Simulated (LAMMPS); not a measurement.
Impacts with the tilt varied (azimuth 22°, or 0° at normal incidence); first case: 40 independent impacts of a 100 eV C atom on a fresh (001) slab of C (diamond structure) at 300 K, 0° from the normal (azimuth 0°), each followed for 4.8 ps in a slab 33 Å deep.

Computed with classical MD, pair style tersoff/zbl, file SiC.tersoff.zbl, run in LAMMPS.

```tsv
tilt (°)	sputter yield	vacant sites below 4 Å	mean depth of stopped ions	reflected
0	0.03 ± 0.02 atoms/ion	0	1.4 ± 0.2 Å	0 of 40
7	0.03 ± 0.02 atoms/ion	0	1.5 ± 0.2 Å	0 of 40
65	0.26 ± 0.07 atoms/ion	0	0.0 ± 0.2 Å	29 of 38
```

Caution: no electronic stopping, which lengthens ranges.

Caution: depths under zero lie above the old surface, the extra atoms can include the ion, and sites are counted after a short relaxation.

Caution: the (001) face starts bulk-cut, without dimer rows.

Errors shown are sampling errors alone.
